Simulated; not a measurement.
Terminations of the (111) surface of silicon, measured from the surface 'H on every dangling bond'. Atoms come from or go to: B: alpha boron, Cl: ½ Cl2(g), Ge: germanium, H: ½ H2(g), P: black phosphorus, S: ⅛ S8(g), Si: silicon. ΔE is the energy of forming the row's surface from that one (negative: more stable at these reservoirs); the vacuum level's shift is aligned on the shared bottom. No zero-point or thermal terms. These are constructed structures in small cells; real faces may alloy, dewet or reconstruct in larger ones, and not all known structures of the face are among them. Slabs of about 14 Å, Fermi-Dirac smearing of 0.025 eV. Bottom of the slabs: built like the top, H on every dangling bond, free. Relaxed from the named starts with such symmetry as they have, on meshes of like density; energies extrapolated to zero smearing; spin only where a row says so; no spin-orbit coupling, no U. Brackets mark spin-polarised runs, whose order is one that fits the cell. Where a second, spin-polarised start was run, the lower counts. A dash marks a value that is undefined for that row (no clear gap, or no work function of a gapped slab) or was not read reliably on its mesh.

All values below come from PBE (plane waves to 420 eV, PAW).

| surface | atoms added per 1x1 | ΔE per 1x1 (eV) | shift of the vacuum level (eV) | work function (eV) |
|---|---|---|---|---|
| H on 3 of 4 dangling bonds, none on a one-bond Si at depth 0.0 Å [spin, 1.0 μB a cell] | -0.25 H | 0.28 | 0.05 | – |
| Ge on one of 4 atoms under the surface, Cl on every dangling bond | +1 Cl, +0.25 Ge, -1 H, -0.25 Si | -1.50 | 1.07 | – |
| one H, on a one-bond Si at depth 0.0 Å [spin, 1.0 μB a cell] | -0.75 H | 0.84 | 0.14 | – |
| Ge on all surface atoms, Cl on every dangling bond | +1 Cl, +1 Ge, -1 H, -1 Si | -1.09 | 1.73 | – |
| Ge on all surface atoms, H on every dangling bond | +1 Ge, -1 Si | 0.19 | 0.01 | – |
| B on one of 4 atoms under the surface, Cl on every dangling bond [spin start, no net moment] | +0.25 B, +1 Cl, -1 H, -0.25 Si | -1.27 | 1.33 | 6.23 |
| B on one of 4 surface atoms, no caps [spin, 0.9 μB a cell] | +0.25 B, -1 H, -0.25 Si | ? | 0.06 | 4.47 |
| P on one of 4 atoms under the surface, H on every dangling bond [spin start, no net moment] | +0.25 P, -0.25 Si | ? | -0.34 | – |
| P on one of 4 surface atoms (three bonds, no cap there), H on every dangling bond elsewhere | -0.25 H, +0.25 P, -0.25 Si | ? | 0.18 | – |
| Ge on one of 4 atoms under the surface, no caps (like top atoms buckled by 0.6 Å) | +0.25 Ge, -1 H, -0.25 Si | 1.20 | 0.33 | 4.76 |
| SH on every dangling bond | +1 S | ? | 0.39 | – |

Problem. Complete the blanks.

Solution. 
- B on one of 4 surface atoms, no caps [spin, 0.9 μB a cell], ΔE per 1x1 (eV): 1.21
- P on one of 4 atoms under the surface, H on every dangling bond [spin start, no net moment], ΔE per 1x1 (eV): 0.08
- P on one of 4 surface atoms (three bonds, no cap there), H on every dangling bond elsewhere, ΔE per 1x1 (eV): -0.03
- SH on every dangling bond, ΔE per 1x1 (eV): -0.64
